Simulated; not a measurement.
# Si, response to strain

Consider Si in the diamond structure (space group Fd-3m, No. 227).

```xyz
2
Lattice="0.0000 2.7222 2.7222 2.7222 0.0000 2.7222 2.7222 2.7222 0.0000" Properties=species:S:1:pos:R:3 pbc="T T T"
Si     0.0000     0.0000     0.0000
Si     1.3611     1.3611     1.3611
```

Cartesian axes are those of the cell as printed.

Strains are applied to the cell, with the other cell strains held at zero (no lateral relaxation), and any free atomic positions relax.

Method: r2SCAN, PAW, 500 eV (no SOC).

Notes on the quantities. pressure: mean of the normal stresses, compression positive; energy relative to the base: free energy F.

```json
[
 {"case": "base", "band gap": "0.78 eV", "pressure": "0.00 GPa", "gap character": "indirect, Γ → Γ–X (87 % along)", "energy relative to the base": "0 meV/atom", "shortest interatomic distance": "4.455 bohr"},
 {"case": "uniaxial strain ε_zz = +0.50 %", "band gap": "0.76 eV", "pressure": "-0.48 GPa", "gap character": "indirect, Γ → Γ–X (87 % along)", "energy relative to the base": "+0.3 meV/atom", "shortest interatomic distance": "4.462 bohr"},
 {"case": "uniaxial strain ε_zz = +1.00 %", "band gap": "0.74 eV", "pressure": "-0.95 GPa", "gap character": "indirect, Γ → Γ–X (87 % along)", "energy relative to the base": "+1.1 meV/atom", "shortest interatomic distance": "4.470 bohr"},
 {"case": "uniaxial strain ε_zz = +1.50 %", "band gap": "0.72 eV", "pressure": "-1.41 GPa", "gap character": "indirect, Γ → Γ–X (87 % along)", "energy relative to the base": "+2.4 meV/atom", "shortest interatomic distance": "4.477 bohr"},
 {"case": "uniaxial strain ε_zz = +2.00 %", "band gap": "0.70 eV", "pressure": "-1.86 GPa", "gap character": "indirect, Γ → Γ–X (80 % along)", "energy relative to the base": "+4.2 meV/atom", "shortest interatomic distance": "4.485 bohr"},
 {"case": "uniaxial strain ε_zz = +2.50 %", "band gap": "0.68 eV", "pressure": "-2.29 GPa", "gap character": "indirect, Γ → Γ–X (80 % along)", "energy relative to the base": "+6.5 meV/atom", "shortest interatomic distance": "4.492 bohr"},
 {"case": "uniaxial strain ε_zz = +3.00 %", "band gap": "0.66 eV", "pressure": "-2.72 GPa", "gap character": "indirect, Γ → Γ–X (80 % along)", "energy relative to the base": "+9.3 meV/atom", "shortest interatomic distance": "4.500 bohr"}
]
```

Whether these cells are dynamically stable was not tested. Labels are those of the standard path for the cell's own space group. The band minimum is placed only at the nearest sampled k-point, and 80 % and 87 % are neighbouring points, so the step between them is no sudden move of the valley.
